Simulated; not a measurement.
NaFeAs (space group P4/nmm, No. 129; non-magnetic; a cell from a computed database, its experimental status unchecked)

Space group P4/nmm, origin choice 1 (No. 129); a = b = 3.862 Å, c = 6.856 Å, α = β = γ = 90.00°

| atom | site | symmetry | x | y | z |
|---|---|---|---|---|---|
| Na | 2c | 4mm | 0.0000 | 0.5000 | 0.3476 |
| Fe | 2a | -4m2 | 0.0000 | 0.0000 | 0.0000 |
| As | 2c | 4mm | 0.5000 | 0.0000 | 0.1848 |

Level of theory: PBEsol (PAW; 420 eV plane waves; scalar-relativistic without spin-orbit coupling). k-mesh 12×12×7 (Γ-centred); smearing 0.05 eV (Fermi–Dirac).

```json
{
  "volume_per_atom": "17.05 Å³",
  "density": "4.99 g/cm³",
  "band_gap": "zero",
  "total_energy": "-3579.550 eV/atom (σ→0; compares only within this code and set-up)"
}
```

Whether these cells are dynamically stable was not tested. Parallel starting moments on Fe vanished during the relaxation. The stripe antiferromagnetic order known for NaFeAs needs a larger cell and was not tried, so this non-magnetic state is not shown to be the ground state; without the Fe moments, such calculations put As too close to the Fe plane. The final runs are not spin-polarised.
